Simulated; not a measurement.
Functionals compared on the (111) surface of ceria in its 1x1 cell (cut with top plane O, bottom plane O), outermost plane spacing 0.79 Å in the ideal cut, in the program (plane waves, PAW). The structure was relaxed with PBE; the other rows are single points on it, each with its references at the same level. Cutoff 420 eV (500 eV for r2SCAN). Ionisation potential less electron affinity is the bulk band gap; PBE's edges come from a band calculation, the others move with the bulk's levels on the slab's mesh. HSE06 used the coarser mesh 5x5x1.

Slab: 12 atoms, Ce4O8, 11.0 Å thick at the start; k 8x8x1, smearing 0.025 eV, dipole-corrected; all atoms relaxed; start symmetry kept, larger cells not searched; no spin, no spin-orbit, no U. These notes are the PBE run's.

A dash marks a value that is undefined for that row or was read on another mesh.

| functional | surface energy (J/m²) | ionisation potential (eV) | electron affinity (eV) | gap of the slab on its k-mesh (eV) | highest filled level below the top vacuum level (eV) | rough cost of the single point |
|---|---|---|---|---|---|---|
| PBE | 0.67 | 6.38 | 4.49 | 1.85 | 6.31 | – |
| LDA | 1.06 | 6.73 | 4.88 | 1.82 | 6.66 | about 40 core-seconds (a rough figure) |
| PBEsol | 0.87 | 6.44 | 4.56 | 1.84 | 6.37 | roughly 40 core-seconds |
| RPBE | (withheld) | (withheld) | (withheld) | (withheld) | (withheld) | roughly 30 core-seconds |
| r2SCAN | 0.89 | 6.68 | 4.53 | 2.10 | 6.59 | around 2.2 core-minutes (rough) |
| HSE06 | 0.86 | 7.36 | 3.90 | – | – | about 7 core-minutes (a rough figure) |

Complete the blanks.


- RPBE, surface energy (J/m²): 0.47
- RPBE, ionisation potential (eV): 6.24
- RPBE, electron affinity (eV): 4.34
- RPBE, gap of the slab on its k-mesh (eV): 1.86
- RPBE, highest filled level below the top vacuum level (eV): 6.17

The program is an electronic-structure code.
